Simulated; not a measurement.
Levels about the gap of amorphous gallium oxide (Ga₂₈O₄₂) (70 atoms in a cell of 880 Å³, 4.95 g/cm³; zone centre alone, so wide bands show as single levels with stretches between that a denser mesh fills), at the geometry that PBE relaxed, where it gives 0.1 GPa on a denser mesh. The participation number counts the atoms over which a state spreads; weights are charges in smoothed Voronoi cells. The levels come from a single point, so bond lengths are those of that geometry. Method of the levels: PBE, scalar-relativistic without spin-orbit coupling. Sampling: the zone centre alone; Fermi-Dirac width 0.02 eV; no spin polarisation. At PBE the levels at the filled edge of the gap are localised (band-tail or defect states), and the nearest spread-out levels lie 2.1 eV apart at the zone centre.

The cell was made by melting and quenching with the CHGNet potential and then relaxed with DFT. O atoms were pushed apart under 1.9 Å during the dynamics, to hinder bonds among them. The hot cell started wider than the set density and was brought back towards it in steps. It is the lowest in DFT energy of 2 quenches. It is a model cell: composition and starting density were chosen by hand, and all elements were melted together. No dispersion term was used. A short ab initio anneal came between quench and relaxation. Its density started from a set value of 4.73 and ended at 4.95 g/cm³. The quench (nominally 350 K/ps over its main leg) was far faster than any real one, so the model tends to hold more defects than a real film. Values belong to this one cell and scatter from quench to quench. The volume was free in the relaxation, at fixed shape. Stress components on the final sampling reach 1.6 GPa.

```
E - E(highest filled), eV  filling  participation number        largest on  weight O  weight Ga
-------------------------  -------  --------------------  ----------------  --------  ---------
-0.81                       filled                   9.8   O, 3 neighbours      0.94       0.06
-0.68                       filled                   9.2   O, 3 neighbours      0.94       0.06
-0.62                       filled                   6.5   O, 2 neighbours      0.93       0.07
-0.53                       filled                   5.7   O, 2 neighbours      0.95       0.05
-0.38                       filled                   5.4   O, 2 neighbours      0.95       0.05
-0.30                       filled                   4.6   O, 2 neighbours      0.95       0.05
0.00                        filled                   3.0   O, 2 neighbours      0.95       0.05
1.19                         empty                  64.1  Ga, 5 neighbours      0.53       0.47
3.53                         empty                  30.8  Ga, 5 neighbours      0.54       0.46
3.80                         empty                  41.2  Ga, 5 neighbours      0.57       0.43
3.90                         empty                  29.9  Ga, 5 neighbours      0.56       0.44
3.96                         empty                  34.6  Ga, 4 neighbours      0.57       0.43
4.14                         empty                  42.7  Ga, 4 neighbours      0.59       0.41
4.20                         empty                  42.9  Ga, 4 neighbours      0.58       0.42
```

Most localised among these is the filled level at +0.00 eV, on a O atom, which has 2 neighbours (Ga 1.79 Å, Ga 1.85 Å).
